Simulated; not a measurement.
Base system: AlP in the zinc blende structure (space group F-43m, No. 216; a = 5.4705 Å).

The other end (x = 1) is LuP in the zinc blende structure (space group F-43m, No. 216; a hypothetical phase, not in the database extracts checked): 28.19 Å³/atom, gap 1.54 eV; this end may not be an ambient phase.

The values are results of Kohn–Sham DFT with the PBEsol functional, run with PAW and 420 eV plane waves, spin-orbit coupling left out, not measurements.

Now apply this change: Lu replaces 75.0 % of the Al, ordered in a cell of 8 atoms (starting symmetry P-4m2) and fully relaxed.

Tabulated Pauling electronegativity and covalent radius: Al 1.61, 1.21 Å; Lu 1.27, 1.87 Å.

Starting cell:

```yaml
crystal:
  lattice:
    - [0.00000, -2.97230, -2.97230]
    - [0.00000, -2.97230, 2.97230]
    - [-11.88918, 0.00000, 0.00000]
  atoms:
    - { symbol: P, position: [0.50000, 0.00000, 0.87500] }
    - { symbol: P, position: [0.00000, 0.50000, 0.62500] }
    - { symbol: P, position: [0.50000, 0.00000, 0.37500] }
    - { symbol: P, position: [0.00000, 0.50000, 0.12500] }
    - { symbol: Lu, position: [0.00000, 0.00000, 0.00000] }
    - { symbol: Lu, position: [0.50000, 0.50000, 0.75000] }
    - { symbol: Lu, position: [0.00000, 0.00000, 0.50000] }
    - { symbol: Al, position: [0.50000, 0.50000, 0.25000] }
```

Question: What does the calculation give for the deviation of the volume from the linear, mean first-shell distances and mixing energy after the change?

Answer: The deviation of the volume from the linear (Vegard-type) interpolation comes out as -0.5 %; the mean first-shell distances amounts to Al–P 2.428 Å (end compound 2.369 Å), Lu–P 2.623 Å (end compound 2.636 Å); the mixing energy is +61 meV/atom (against an end that may be hypothetical).

These are small ordered cells, not random alloys; other orderings at the same x differ. Stability against distortions was not tested.
